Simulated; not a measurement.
Consider PtSe₂ in the CdI2 type structure (space group P-3m1, No. 164; layered; relaxed with 0.1 eV smearing).

```
CELL_PARAMETERS angstrom
      3.73853     0.00000     0.00000
     -1.86927     3.23766     0.00000
      0.00000     0.00000     4.63504
ATOMIC_POSITIONS crystal
  Pt 0.00000 0.00000 0.00000
  Se 0.33333 0.66667 0.27201
  Se 0.66667 0.33333 0.72799
```

Cartesian axes are those of the cell as printed.

Level of theory: PBEsol-D3(BJ), scalar-relativistic without spin-orbit coupling.

Perturbation: every lattice vector is shortened by 2.50 %; the atoms relax in the strained cell.

**Question.** Predict the stress tensor and what it implies for the stiffness.

**Answer.** Stress of the strained cell less that of the base (GPa, compression positive):
```
   10.5     0.0     0.0
    0.0    10.5     0.0
    0.0     0.0     7.1
```

Then B = −ΔP/(ΔV/V₀) with ΔV/V₀ = -0.0731 gives secant stiffness values (nonlinear terms included at this strain): B (at held cell shape, above the free-shape value) ≈ 128 GPa.

As a check, the harmonic strain energy −½ V₀ Δσ:ε is 41 meV/atom; the computed energy rise is 37 meV/atom.

This level binds the layers too strongly: c is well below the measured value, so the stiffness here is that of an overbound cell and too high for real, weakly bound layers. No phonon test of stability was made. The final runs are not spin-polarised.
